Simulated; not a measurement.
## GeF4 with two functionals, F → Cl

Start from GeF4 (space group I-43m, No. 217; a = 5.8455 Å).

(Cell as relaxed with PBE.)

Levels (PAW): PBE (420 eV, spin-orbit coupling left out); PBEsol (420 eV, no spin-orbit coupling).

Each level relaxes its own structure.

```
base                      PBE    PBEsol
-------------------  --------  --------
volume per atom      19.97 Å³  17.85 Å³
lattice parameter a   5.846 Å   5.631 Å
band gap              5.70 eV   5.68 eV
```

It is then changed as follows: every F is replaced by Cl, then cell and atoms are relaxed.

| quantity | PBE | PBEsol |
|---|---|---|
| smallest direct gap | 4.30 eV | … |
| electron mass | 2.3 mₑ (at Γ) | … |
| band gap | 4.17 eV | … |
| lattice parameter a | 7.875 Å | … |

Q: Given the PBE results, estimate those of PBEsol.

A: 
- smallest direct gap, PBEsol: 4.39 eV
- electron mass, PBEsol: 1.9 mₑ (at Γ)
- band gap, PBEsol: 4.25 eV
- lattice parameter a, PBEsol: 7.564 Å

PBE's smallest direct gap lies 0.082 eV below PBEsol's; PBE's band gap lies 0.085 eV below PBEsol's; PBE's lattice parameter a lies 0.311 Å above PBEsol's (4.1 %). Neither level is exact; PBEsol is the comparison here, not a measurement.

Effective masses come from finite differences of ±0.01 Å⁻¹. Whether these cells are dynamically stable was not tested. As relaxed here, GeCl4 is a hypothetical phase, not in the database extracts checked.
